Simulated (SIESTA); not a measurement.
A self-consistent single point of BaSnO3 (Pm-3m, 5 atoms in the cell) with SIESTA.

Method: SIESTA with GGA PBEsol, numerical atomic orbitals TZP, PseudoDojo PBEsol standard norm-conserving potentials (rewritten from UPF to PSML).

```
BaSnO3
1.0
    4.14554     0.00000     0.00000
    0.00000     4.14554     0.00000
    0.00000     0.00000     4.14554
Ba Sn O
1 1 3
Direct
  0.50000   0.50000   0.50000
  0.00000   0.00000   0.00000
  0.00000   0.50000   0.00000
  0.50000   0.00000   0.00000
  0.00000   0.00000   0.50000
```

Reference input (self-consistent single point, DFT, GGA PBE, numerical atomic orbitals TZP, PseudoDojo PBE standard norm-conserving potentials (rewritten from UPF to PSML)): XC.functional = GGA; XC.authors = PBE; potentials = PseudoDojo PBE standard; PAO.BasisSize = TZP; PAO.EnergyShift = 0.005 Ry; MeshCutoff = 400 Ry; kgrid.MonkhorstPack = 4 4 4; OccupationFunction = MP; OccupationMPOrder = 0; ElectronicTemperature = 580.23 K; MaxSCFIterations = 150; SCF.Mixer.Method = Pulay. This run's input differs from it in these lines:

```diff
@@ -1,2 +1,2 @@
-# files in the folder: Ba.psml Sn.psml O.psml (PseudoDojo PBE standard)
+# files in the folder: Ba.psml Sn.psml O.psml (PseudoDojo PBEsol standard)
 SystemName  BaSnO3
@@ -27,3 +27,3 @@
 XC.functional                GGA
-XC.authors                   PBE
+XC.authors                   PBEsol
 PAO.BasisSize                TZP
```

Output, abridged:

```
        iscf     Eharris(eV)        E_KS(eV)     FreeEng(eV)     dDmax    Ef(eV) dHmax(eV)
   scf:    1    -4217.083392    -4244.175964    -4244.175964  1.528881 -7.989494  8.235496
   scf:    2    -4249.418144    -4246.937552    -4246.937552  0.209436 -8.159954  5.881623
   scf:    3    -4251.126575    -4250.061152    -4250.061152  0.708694 -7.585977  1.744156
   scf:    4    -4249.758430    -4249.973963    -4249.973963  0.282911 -7.990518  1.368476
   scf:    5    -4250.149798    -4250.120330    -4250.120353  0.194694 -7.866950  0.127125
   scf:    6    -4250.118076    -4250.119323    -4250.119352  0.023183 -7.822049  0.193568
   scf:    7    -4250.123510    -4250.121978    -4250.121999  0.022089 -7.854558  0.038650
   scf:    8    -4250.122146    -4250.122097    -4250.122119  0.008466 -7.862731  0.005613
   scf:    9    -4250.122099    -4250.122098    -4250.122118  0.000959 -7.861249  0.003819
   scf:   10    -4250.122100    -4250.122099    -4250.122119  0.000649 -7.862169  0.000023
mix: Pulay -- inversion failed, > SVD [rank/size] 5 / 7
   scf:   11    -4250.122099    -4250.122099    -4250.122119  0.000005 -7.862173  0.000006
SCF Convergence by DM+H criterion
max |DM_out - DM_in|         :     0.0000050979
max |H_out - H_in|      (eV) :     0.0000061073
SCF cycle converged after 11 iterations

Using DM_out to compute the final energy and forces

siesta: E_KS(eV) =            -4250.1221

siesta: E_KS - E_eggbox =     -4250.1221

siesta: Atomic forces (eV/Ang):
     1   -0.000000   -0.000000   -0.000000
     2    0.000000    0.000000    0.000000
     3   -0.000000    0.000000   -0.000000
     4    0.000000   -0.000000   -0.000000
     5   -0.000000   -0.000000    0.000000
   Tot    0.000000    0.000000    0.000000
   Max    0.000000
   Res    0.000000    sqrt( Sum f_i^2 / 3N )
   Max    0.000000    constrained

Stress tensor Voigt[x,y,z,yz,xz,xy] (kbar):      -22.75      -22.75      -22.75        0.00        0.00        0.00
   [... lines left out ...]
siesta: FreeEng =     -4250.122119
siesta: Cell volume =         71.243289 Ang**3
siesta:          22.74947161         22.74947161  kBar
   [... lines left out ...]
             -0.215   0.033   0.683   0.033   0.003   0.003   0.007   0.003

              0.003

mulliken: Qtot =       42.000

Mulliken Atomic Populations:
Atom #   charge [q] valence [e]  Species
     1     2.059623    7.940377  Ba
     2    -0.516251   14.516251  Sn
     3    -0.514457    6.514457  O
     4    -0.514457    6.514457  O
     5    -0.514457    6.514457  O
 Total    -0.000000
```

The run converged in 11 iterations. Against the reference run the pressure goes from 7.86 to 2.27 GPa and the gap on the mesh goes from 0.306 to 0.220 eV.

The starting cell comes from a database of computed structures (which also holds hypothetical and non-ambient phases and stackings), without a prior relaxation at this level. Its lattice was rescaled by a random factor within 2.5 % of one. Values carry the incompleteness of an atom-centred basis. The Ba basis here has no 5d shell. Mulliken charges depend strongly on the basis: the negative charge on Sn is an artefact of how overlapping orbitals are shared out, since Sn is a cation (formally +4) in this oxide.

Cost on one core of a shared machine: roughly 80 s.
